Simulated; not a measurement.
```
SnO
1.0
    3.79339     0.00000     0.00000
    0.00000     3.79339     0.05235
    0.00000     0.06575     4.76431
Sn O
2 2
Direct
  0.50000   0.99345   0.24059
  0.00000   0.50655   0.75941
  0.00000   0.99886   0.99994
  0.50000   0.50114   0.00006
```

The cell is that of tetragonal SnO with a small yz shear imposed (tensor strain 0.0138). It was held fixed while the atoms relaxed. No spin polarisation.

All numbers come from Kohn–Sham DFT with the r2SCAN+rVV10 functional, run with PAW and 500 eV plane waves, no spin-orbit coupling. Settings: 9×9×7 k-points, 0.05 eV Fermi–Dirac smearing.

Task: Predict the gap character, pressure, band gap and space group.

Result: 
```json
{
 "gap_character": "indirect, Γ → C₂",
 "pressure": "0.0 GPa",
 "band_gap": "under 0.05 eV",
 "space_group": "P2_1/m (No. 11)"
}
```

Relaxations keep the symmetry of their start, so a distortion to a lower symmetry or another phase is not found. A zero or small gap at this level can be the functional's error rather than a property of the material.
